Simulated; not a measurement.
BP (F-43m), PBEsol with spin-orbit coupling, rigid bands: band gap 1.10 eV, N_c = 4.16e19 cm⁻³ and N_v = 2.56e19 cm⁻³ at 300 K, conductivity masses of 0.329 mₑ (electrons) and 0.422 mₑ (holes). Take k_BT = 0.02585 eV.

**Question.** Find the intrinsic carrier density and the intrinsic Fermi level.

**Answer.** n_i = √(N_c N_v) exp(−E_g/2k_BT) = 3.26e19 × exp(−21.27) = 1.9e10 cm⁻³. The level lies (k_BT/2) ln(N_v/N_c) = -6 meV from mid-gap (positive towards the conduction band). Each 0.1 eV added to the gap lowers n_i by a factor of 6.9.

**Question.** What built-in voltage has an abrupt junction with N_A = 1e16 and N_D = 1e18 cm⁻³, all dopants ionised?

**Answer.** V_bi = E_g/e − (k_BT/e) ln(N_c N_v/(N_A N_D)) = 1.10 − 0.02585 × 11.58 = 0.80 V. It follows the computed gap one for one.

**Question.** A film of it is 5 nm thick. Estimate the confinement energies in an infinite well.

**Answer.** ħ²π²/(2m t²) = 0.376 eV·nm²/(m/mₑ × t²) gives 45.7 meV for electrons and 35.6 meV for holes, so the gap would widen to about 1.18 eV. Finite barriers and nonparabolic bands lower this, and with several valleys or bands the heaviest mass along the normal sets the lowest level, not this average.

Rigid, parabolic bands with the computed gap; masses take one relaxation time for all states.
